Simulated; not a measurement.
System: interstitial K in rutile TiO2 (charge state +1). The step: several atoms move together, K the farthest; the atom moves 1.44 Å along (0.00, 0.00, 0.48) of the unit cell; the moving atom starts with neighbours 4 O at 2.24, 2 O at 2.68, O at 2.70, O at 2.71; Ti at 2.81, 3 Ti at 2.82 Å and ends with 4 O at 2.24, 2 O at 2.68, 2 O at 2.70; 2 Ti at 2.81, 2 Ti at 2.82 Å. DFT values are from the program (plane-wave PAW, 420 eV unless said) in a cell of 72 host sites, spin-restricted, static, with no finite-size correction. The charge state is imposed; whether it is stable for some Fermi level was not computed. Sites that were not tried may lie lower. The start lies 1.12 eV above the lowest site run (PBE). For the PBE band: the check of the saddle point's order was inconclusive, and it lies on a symmetry element of the cell, where a band can be held.

```csv
Level,Forward barrier (eV),Cost of the band or of the saddle's single point
"CHGNet universal potential (has no charge state), its own band",0.24,-
"PBE, one k-point at (0.250, 0.250, 0.250), band relaxed",0.25,about 90 core-minutes (a rough figure)
"PBE, a 2×2×2 k-point mesh shifted by half a step, same geometries",0.24,very roughly 4 core-minutes
"r2SCAN at 500 eV, one k-point at (0.250, 0.250, 0.250), same geometries",…,roughly 2.3 core-minutes
```

**Question.** What belongs in the gaps?

**Answer.** 
- r2SCAN at 500 eV, one k-point at (0.250, 0.250, 0.250), same geometries, Forward barrier (eV): 0.20

The program is a quantum-chemistry and plane-wave code.
